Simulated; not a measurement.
LiH (rock salt), {110} plane, cut in the gap of 1.42 Å between HLi and HLi layers, slip along <001>. One fault in a tilted cell, atoms relaxed along the normal alone, height held, which raises the peaks. The relaxation kept the symmetry of its start, so a lower minimum of less symmetry isn't excluded. Γ-centred 7×9×2 mesh, Fermi-Dirac smearing of 0.05 eV. On the geometry relaxed with PBE (plane waves, PAW), PBE's highest fault energy of the shifts 1/6, 1/3, 1/2 and 2/3 is 2.27 J/m². Spin-orbit coupling is left out.

What does r2SCAN give on the same geometry, and which way does PBE differ? What does the single point cost against one with a GGA (PBEsol)?

2.37 J/m²: PBE lies below it by 4 %. The others differ from it by -10 % (LDA), -4 % (PBEsol). A single point costs roughly 2 times PBEsol's, part of which is the higher cutoff (500 eV against 420 eV). r2SCAN is a yardstick, not the exact value, and runs at PBE's lattice, where the bulk stands at -2.7 GPa in LDA, -0.7 GPa in PBEsol, 0.0 GPa in r2SCAN.
